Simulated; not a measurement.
## zincblende BAs (F-43m) under biaxial stress in the (111) plane: levels of theory

```xyz
2
Lattice="0.0000 2.3839 2.3839 2.3839 0.0000 2.3839 2.3839 2.3839 0.0000" Properties=species:S:1:pos:R:3 pbc="T T T"
B      0.0000     0.0000     0.0000
As     1.1920     1.1920     1.1920
```

Geometry: cell and atoms relaxed with PBEsol, then loaded (compression positive). The program gave the bands at 2 levels on these cells. SOC is spin-orbit coupling.

```json
[
 {"Level": "PBE+SOC", "gap at -12.80 GPa (eV)": "0.966", "gap unloaded (eV)": "1.116", "gap at 9.60 GPa (eV)": "0.934"},
 {"Level": "r2SCAN+SOC", "gap at -12.80 GPa (eV)": "1.141", "gap unloaded (eV)": "1.300", "gap at 9.60 GPa (eV)": "1.111"}
]
```

Problem. Which carries over between levels, the gap or its change?

Solution. Loaded minus unloaded: PBE+SOC -0.150 and -0.182 eV; r2SCAN+SOC -0.159 and -0.189 eV. The unloaded gaps spread over 0.184 eV and the shifts over 0.009 eV, so the levels agree better on the shift. Adding the shifts of PBE+SOC to the unloaded gap of r2SCAN+SOC gives 1.150 and 1.118 eV, against 1.141 and 1.111 eV computed.

 Gaps are resolved to about 0.01 eV; the mean electron masses of the levels agree within half at each load. Every relaxation keeps the zincblende phase, so a transition, a distortion that breaks the symmetry or fracture can't show.
